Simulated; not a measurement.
Input:

```yaml
crystal:
  lattice:
    - [3.09918, 0.00000, 0.00000]
    - [0.00000, 3.09918, 0.00000]
    - [1.54959, -1.54959, 2.16949]
  atoms:
    - { symbol: C, position: [0.25000, 0.25000, 0.50000] }
    - { symbol: Si, position: [0.00000, 0.00000, 0.00000] }
```

A single point on SiC with a change (biaxial strain +0.61 %, plane normal [001], relaxed out of plane), its geometry relaxed with r2SCAN.

The values are results of an electronic-structure code, HSE06, PAW, cutoff 420 eV, spin-orbit coupling included, not measurements. k-mesh 10×10×10 (Γ-centred); smearing 0.01 eV (Fermi–Dirac).

Problem. Predict the band gap and valence-band top at Γ.

Solution. Band gap: 2.12 eV
Valence-band top at Γ (three highest Kramers pairs, from the VBM): 0.00, -0.06, -0.08 eV

Single points use the geometry relaxed with r2SCAN. HSE06 was sampled on its mesh, a few special points and the semilocal edge points, so its gap is an upper bound. No phonon test of stability was made. The cell was made from SiC in the zinc blende structure (space group F-43m, No. 216) by this change: biaxial strain +0.61 %, plane normal [001], relaxed out of plane.
